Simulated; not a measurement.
Cubic perovskite PbTiO3 (cubic high-temperature phase), treated with r²SCAN (plane waves, PAW).

Settings: plane-wave cutoff 560 eV, 8×8×8 k mesh, Fermi–Dirac smearing 0.01 eV, no spin polarisation, scalar-relativistic PAW data made under PBE.

A third-order Birch–Murnaghan fit to the energies gives V0 = 12.186 Å³/atom, B0 = 193 GPa, B′ = 4.4.

```csv
V (Å³/atom),P (GPa)
11.455,(withheld)
11.699,8.61
11.942,4.07
12.186,0.00
12.430,-3.65
12.673,-6.93
12.917,(withheld)
```

Question: Estimate the withheld pressures from this fit; the answers are the runs' own values.

Answer: 
- 11.455, P (GPa): 13.67
- 12.917, P (GPa): -9.87

The formula P = (3/2) B0 (x^(7/3) − x^(5/3)) [1 + (3/4)(B′ − 4)(x^(2/3) − 1)] with x = V0/V meets the computed pressures within 0.03 GPa when these rounded values are put in.

Measured, for comparison: equilibrium volume per atom 12.14 Å³/atom (0 K, cubic phase extrapolated to 0 K; as tabulated in Bilc et al. (2008), arXiv:0805.0753). Computed (rounded) less measured: equilibrium volume per atom +0.4 %.

Note: the relaxation could not lower the start's symmetry, so the cell can be a saddle point above a distorted one.

Spin–orbit coupling is not included; it can shift volumes and moduli of such heavy elements.
